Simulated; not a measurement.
# hcp Ru (0 0 1) on silicon (0 0 1), 2 S added to 5 surface sites at each interface (film strained to the substrate, faces as cut)

A periodic stack without vacuum, hcp Ru (0 0 1) on silicon (0 0 1), 2 S added to 5 surface sites at each interface (film strained to the substrate, faces as cut): substrate slab Si60, film Ru72S4, surface cells [[0, -1], [5, 1]] and [[2, 2], [0, 6]], film strained by -3.3 and +0.5 %, faces Si/Si and Ru/Ru as cut (like faces can put a slab off its formula).

The start was prepared with a machine-learned potential, and the result is one local minimum, with the in-plane cell held and forces under 0.04 eV/Å; the film can end far from its bulk form.

Level of theory: PBE (plane waves to 420 eV, PAW). Scalar-relativistic, without spin–orbit coupling; the runs are not spin-polarised; PBE gaps are too small against experiment. Its k-point mesh 6×2×1, Fermi–Dirac width 0.05 eV.

```
Item                                                                                         Value
--------------------------------------------------------------------------------  ----------------
interface area                                                                             74.8 Å²
period                                                                                     29.76 Å
gaps between the outermost planes at the two interfaces                           -0.58 and 0.30 Å
Ru–Si contacts across the interfaces within 1.22 times the sum of covalent radii   54, mean 2.56 Å
S–Si contacts across the interfaces within 1.22 times the sum of covalent radii     2, mean 2.56 Å
hole barrier (PBE)                                                                         0.19 eV
electron barrier (PBE)                                                                     0.42 eV
```

```xyz
136
Lattice="5.4697 -0.0001 0.0640 8.2044 13.6749 0.1330 2.1991 1.9107 29.7883" Properties=species:S:1:pos:R:3 pbc="T T T"
Si    13.7132    14.1897     1.7943
Si     2.9767     3.2832     1.5335
Si     5.6524     5.5892     1.6668
Si     8.4190     8.8489     1.0387
Si    11.1130    11.5884     1.6174
Si     1.5819     1.5507     0.1157
Si     5.0056     3.3906     0.1548
Si     6.9835     6.7112     0.0924
Si    10.6439     9.7192     0.2000
Si    11.6887    13.5991     0.4087
Si    11.0200    14.1069     4.3971
Si     5.6000     3.1951     4.3668
Si     8.4086     6.0477     4.3040
Si     5.6003     8.6852     4.0255
Si     8.3081    11.3529     4.3522
Si     4.1891     1.8745     2.9985
Si     7.1000     4.5214     3.1226
Si     9.6483     7.3098     2.6664
Si     7.1034    10.1004     2.7463
Si     9.6158    12.7524     3.0384
Si    13.7563    14.0974     7.1427
Si     2.8276     3.2127     6.9619
Si     5.5922     5.9830     6.9883
Si     8.2861     8.6788     6.9731
Si    11.0448    11.3648     7.0762
Si     1.4631     1.7971     5.6377
Si     4.2320     4.6278     5.6439
Si     6.9084     7.3645     5.5559
Si     9.7392     9.9900     5.6243
Si    12.4053    12.7411     5.7445
Si    11.0200    14.0960     9.8272
Si     5.5152     3.1880     9.6932
Si     8.2670     5.9450     9.7569
Si     5.4902     8.6681     9.6957
Si     8.3372    11.3897     9.8093
Si     4.1725     1.8096     8.3325
Si     6.9152     4.5862     8.3748
Si     9.6193     7.3116     8.3716
Si     6.9535    10.0328     8.4083
Si     9.6648    12.7406     8.4272
Si    13.7149    14.1322    12.5564
Si     2.7317     3.1593    12.4165
Si     5.5336     5.8679    12.3881
Si     7.9889     8.8745    12.4292
Si    11.1531    11.2986    12.6713
Si     1.4042     1.8132    10.9997
Si     4.1205     4.5337    11.0637
Si     6.8487     7.3262    11.0690
Si     9.6783    10.0266    11.2312
Si    12.3889    12.7184    11.2163
Si    11.1653    13.8049    15.2023
Si     5.1884     3.5133    15.1045
Si     8.1811     6.1769    15.4138
Si     5.5796     8.3942    15.0997
Si     9.1865    10.7992    15.2148
Si     4.1216     1.8086    13.7748
Si     7.0288     4.6949    13.8845
Si     9.5017     7.4193    13.5024
Si     6.6006    10.7921    14.9274
Si     9.6366    12.6996    13.7850
Ru     5.3510     2.1865    17.0932
Ru     6.6522     4.6840    16.9950
Ru     9.4376     7.6069    17.0665
Ru     8.0133     8.7126    14.8426
Ru    10.7703    10.0035    16.9480
Ru    12.1494    12.4041    16.9726
Ru     2.5425     1.1106    17.2100
Ru     4.0140     4.6668    17.0034
Ru     5.1778     5.9560    14.9049
Ru     6.7377     7.5247    17.0363
Ru     8.0245     9.9306    17.2055
Ru     9.4718    12.3475    17.2040
Ru    13.5115    13.0111    19.3674
Ru     6.5953     1.6168    19.3877
Ru     8.0382     3.8652    19.2025
Ru     9.3994     6.1095    19.3147
Ru    10.7763     8.3831    19.2231
Ru    12.1055    10.7244    19.2790
Ru    10.8105    13.0073    19.3128
Ru     3.9976     1.6116    19.3369
Ru     5.3188     3.8643    19.1196
Ru     6.6742     6.0881    19.2731
Ru     8.0386     8.3800    19.2330
Ru     9.4149    10.7078    19.2945
Ru    13.4814    14.4917    21.5722
Ru     6.6525     3.1032    21.4656
Ru     8.0144     5.3600    21.3811
Ru     9.3904     7.6771    21.4251
Ru    10.7466     9.9377    21.4121
Ru    12.1160    12.2132    21.5018
Ru    10.7600    14.4954    21.5206
Ru     3.9158     3.1070    21.4305
Ru     5.2768     5.3704    21.3738
Ru     6.6424     7.6643    21.3974
Ru     8.0102     9.9384    21.3991
Ru     9.3918    12.2210    21.4479
Ru    13.4649    12.9475    23.6721
Ru     6.6342     1.5564    23.6143
Ru     7.9951     3.8492    23.6110
Ru     9.3521     6.1106    23.5722
Ru    10.7146     8.4005    23.6020
Ru    12.0856    10.6679    23.6288
Ru    10.7338    12.9449    23.6495
Ru     3.8957     1.5614    23.5824
Ru     5.2569     3.8428    23.5653
Ru     6.6274     6.1132    23.5647
Ru     7.9878     8.3987    23.5545
Ru     9.3576    10.6754    23.6246
Ru    13.4488    14.4904    25.8727
Ru     6.6173     3.0937    25.7733
Ru     7.9977     5.3932    25.7447
Ru     9.3207     7.6178    25.6990
Ru    10.6684     9.9323    25.7528
Ru    12.0917    12.1695    25.8616
Ru    10.7380    14.4758    25.8166
Ru     3.8655     3.0937    25.7908
Ru     5.1806     5.3809    25.7054
Ru     6.5783     7.6399    25.6589
Ru     7.9732     9.9376    25.7368
Ru     9.3246    12.1710    25.7835
Ru    13.4314    12.8961    27.9560
Ru     6.5808     1.5811    27.8899
Ru     7.9308     3.9147    27.9369
Ru     9.4569     5.8667    29.4652
Ru    10.5118     8.3883    27.8504
Ru    12.0066    10.6153    27.9699
Ru    10.6721    12.8220    27.8901
Ru     3.8973     1.5268    27.9916
Ru     5.2295     3.8723    27.8698
Ru     6.5168     6.1264    27.8197
Ru     7.9827     8.3994    27.7861
Ru     9.3087    10.6955    28.7275
S     13.7181    13.8867    16.1498
S      8.0760     3.1109    16.2377
S     10.6533    14.2450    29.6109
S      6.4896     7.7743    29.3753
```
